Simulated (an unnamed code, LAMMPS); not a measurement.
# Ge well of 8 atomic layers along [001] in random Si0.2Ge0.8, interfaces sharp

Cell 17.11 × 17.11 × 45.85 Å, Si83Ge493, 576 atoms. Prepared with LAMMPS with Tersoff's 1989 multicomponent potential (SiCGe.tersoff): minimisation. 

From that structure the atoms were moved on for 2 steps, in the same fixed cell, with PBE, support functions at accuracy medium on the grid of 370 eV in the unnamed code. Basis: localised support functions (accuracy medium) on a full density matrix. k-points: zone centre alone; occupations: Fermi-Dirac, 0.010 eV; spin polarisation not allowed. No spin-orbit coupling.

**Question.** What do these first DFT steps change in the classical structure?

**Answer.** The energy falls by 0.4 meV an atom over 2 steps; atoms move by 0.017 Å root mean square, 0.04 Å at most. Forces of a few hundredths of an eV/Å remain, so this is a partial relaxation and not the full way to the DFT minimum.
| quantity | classical minimum | after DFT steps |
|---|---|---|
| 4-fold atoms (%) | 100.0 | 100.0 |
| spread of bond angles (°) | 0.7 | 0.9 |
